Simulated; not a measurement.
Input and output of a self-consistent single point for LiTaO₃ (R3c, 10 atoms in the cell) (unnamed code).

Level of theory: PBEsol, PAW files made with PBE (plane waves; the unnamed code).

```yaml
crystal:
  lattice:
    - [2.50614, 1.44692, 4.49628]
    - [-2.50614, 1.44692, 4.49628]
    - [0.00000, -2.89384, 4.49628]
  atoms:
    - { symbol: Li, position: [0.71678, 0.71678, 0.71678] }
    - { symbol: Li, position: [0.21678, 0.21678, 0.21678] }
    - { symbol: Ta, position: [0.00054, 0.00054, 0.00054] }
    - { symbol: Ta, position: [0.50054, 0.50054, 0.50054] }
    - { symbol: O, position: [0.77553, 0.38569, 0.13327] }
    - { symbol: O, position: [0.13327, 0.77553, 0.38569] }
    - { symbol: O, position: [0.38569, 0.13327, 0.77553] }
    - { symbol: O, position: [0.63327, 0.88569, 0.27553] }
    - { symbol: O, position: [0.88569, 0.27553, 0.63327] }
    - { symbol: O, position: [0.27553, 0.63327, 0.88569] }
```

Reference input (self-consistent single point, DFT, PBEsol, plane waves, PAW files made with PBE): kpoints.mp_grid.grid = 4 4 4; hamiltonian.xc = pbesol; hamiltonian.pseudopotentials = {kind: paw} (the program's default PAW files); scf.occupations.method = fixed. This run's input differs from it in these lines:

Unnamed-code input:
```diff
@@ -18,3 +18,3 @@
 kpoints:
-  mp_grid: { grid: [4, 4, 4] }
+  mp_grid: { grid: [7, 7, 7] }
 hamiltonian:
```

The program printed (abridged):

```
SCF iter   1: F=—  HF=-23398.539461 eV  |F-HF|=—  |Δ(HF+E_count)|=         —  Δρ=7.01e-2  dr2=3.70e0  ethr=3.10e-3  ⟨swp⟩=4.0  Hψ=6972  notcnv=0  defer=201
all-band conjugate gradients solve this SCF's bands
preconditioner: auto → Resta (q_TF=auto, 2.568 Å⁻¹)
SCF iter   2: F=—  HF=-23397.981610 eV  |F-HF|=—  |Δ(HF+E_count)|=   5.58e-1  Δρ=3.52e-2  dr2=7.37e-1  ethr=3.10e-3  ⟨swp⟩=2.3  Hψ=3214  notcnv=0  defer=313
   [... lines left out ...]
SCF iter   5: F=—  HF=-23397.899138 eV  |F-HF|=—  |Δ(HF+E_count)|=   3.65e-3  Δρ=5.21e-4  dr2=3.79e-4  ethr=1.19e-5  ⟨swp⟩=2.0  Hψ=2642  notcnv=0  defer=350
SCF iter   6: F=—  HF=-23397.899346 eV  |F-HF|=—  |Δ(HF+E_count)|=   2.08e-4  Δρ=1.27e-4  dr2=1.67e-5  ethr=5.57e-7  ⟨swp⟩=2.0  Hψ=3143  notcnv=0  defer=305
SCF iter   7: F=—  HF=-23397.899346 eV  |F-HF|=—  |Δ(HF+E_count)|=   3.34e-8  Δρ=2.84e-5  dr2=7.69e-7  ethr=2.45e-8  ⟨swp⟩=2.8  Hψ=3601  notcnv=0  defer=174
SCF iter   8: F=-23397.899347 eV  HF=-23397.899347 eV  |F-HF|=2.49e-8  |Δ(HF+E_count)|=   7.44e-7  Δρ=6.19e-6  dr2=3.61e-8  ethr=1.47e-10  ⟨swp⟩=12.9  Hψ=9556  notcnv=0
SCF 1 converged in 8 iterations: F = -23397.899347 eV  dr2 = 3.61e-8
Free energy (F): -23397.899347 eV
Internal energy: -23397.899347 eV  (E = F + TS)
E sigma→0 (E₀):  -23397.899347 eV
Fermi energy:    8.504204 eV
--- Forces (eV/Å), atoms counted from 1 ---
  atom   1  Li    -0.00000000    -0.00000000    -0.00132901
  atom   2  Li     0.00000000     0.00000000    -0.00132901
  atom   3  Ta     0.00000000     0.00000000     0.45680060
  atom   4  Ta     0.00000000     0.00000000     0.45680060
  atom   5  O      0.12249099     0.81011902    -0.15182842
  atom   6  O     -0.76282914    -0.29897920    -0.15182842
  atom   7  O      0.64033815    -0.51113982    -0.15182842
  atom   8  O     -0.64033815    -0.51113982    -0.15182842
  atom   9  O     -0.12249099     0.81011902    -0.15182842
  atom  10  O      0.76282914    -0.29897920    -0.15182842
--- Stress (GPa, compression-positive) ---
       18.372480       0.000000       0.000000
        0.000000      18.372480      -0.000000
        0.000000      -0.000000      16.735877
  P = ⅓ Tr σ = 17.8269 GPa (178.269 kbar)
  The stress holds the Pulay correction. Without it, at fixed plane waves, as pw.x and ABINIT print it: P = 17.3715 GPa
```

The run converged in 8 iterations. Against the reference run the free energy is nearly the same (within 1 meV/atom), the pressure stays at 17.83 GPa, the largest force stays at 0.833 eV/Å and the gap on the mesh goes from 4.173 to 4.148 eV.

The starting cell comes from a database of computed structures (which also holds hypothetical and non-ambient phases and stackings), without a prior relaxation at this level. Its lattice was rescaled by a random factor within 2.5 % of one. Spin-orbit coupling is off. With a pressure of about 18 GPa the cell is away from its equilibrium volume at this level. The unnamed code's pressure includes its estimate of the finite-basis (Pulay) stress.
